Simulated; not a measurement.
# Thickness series in GaSe

The reference is GaSe in the beta-GaS type structure (space group P6_3/mmc, No. 194; a = 3.769 Å, c = 15.964 Å; layered, stacked along the Cartesian z axis).

Free-standing slabs (4 atom(s) a layer) normal to the stacking axis with 15 Å of vacuum; in-plane cell relaxed.

Method: PBE-D3(BJ), PAW, 420 eV (without spin-orbit coupling), earlier PAW set.

Base values:

- Smallest direct gap: 0.87 eV

The aim is a smallest direct gap between 1.14 eV and 1.26 eV. Which of these changes reaches it?
A) 1 layer
B) 4 layers
C) 2 layers
D) 3 layers

B, 4 layers. It gives 1.19 eV; 1 layer gives 2.16 eV; 3 layers gives 1.33 eV; 2 layers gives 1.59 eV. Changes not listed may reach it too

Whether these cells are dynamically stable was not tested.
